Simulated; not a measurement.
Defect: S vacancy in BaS (Fm-3m), charge state +2. These are PBE, PAW (plane waves to 420 eV) values and carry that method's errors.

Cell of 64 host sites held at the relaxed PBE lattice; the Γ point alone; Fermi-Dirac width 0.01 eV, spin-restricted; finite-size errors left in. No zero-point or tunnelling terms. Spin-orbit coupling is left out. The charge state is imposed; whether it is stable for some Fermi level was not computed. Forms of the defect that were not tried may lie lower.

Barriers: single points on a 2×2×2 k-point mesh shifted by half a step at the bands' geometries (they differ from the bands' own by up to 0.28 eV, and are uncertain by about as much).

The step: one S atom jumps into the vacancy from a nearby S site. Atoms about the jump, Cartesian Å from the middle of the jump, before and after:

| atom | x0 | y0 | z0 | x1 | y1 | z1 |
|---|---|---|---|---|---|---|
| S1 | 0.00 | -1.54 | -1.54 | 0.00 | 1.54 | 1.54 |
| Ba2 | 0.00 | 1.61 | -1.84 | 0.00 | 1.84 | -1.61 |
| Ba3 | 0.00 | -1.84 | 1.61 | 0.00 | -1.61 | 1.84 |
| Ba4 | -3.45 | 1.61 | 1.61 | -3.22 | 1.61 | 1.61 |
| Ba5 | -3.22 | -1.61 | -1.61 | -3.45 | -1.61 | -1.61 |
| S6 | -3.15 | 1.61 | -1.54 | -3.15 | 1.54 | -1.61 |
| S7 | -3.15 | -1.54 | 1.61 | -3.15 | -1.61 | 1.54 |

Predict the transition state.


```
atom      x      y      z
----  -----  -----  -----
S1    -0.60   0.00   0.00
Ba2    0.00   1.97  -1.97
Ba3    0.00  -1.97   1.97
Ba4   -3.21   1.43   1.43
Ba5   -3.21  -1.43  -1.43
S6    -3.33   1.79  -1.79
S7    -3.33  -1.79   1.79
```
It lies 1.42 eV above the start and 1.42 eV above the end. The saddle point's order was not checked, and it lies on a symmetry element of the cell, where a band can be held. Symmetry-equivalent saddle points exist between the same ends.
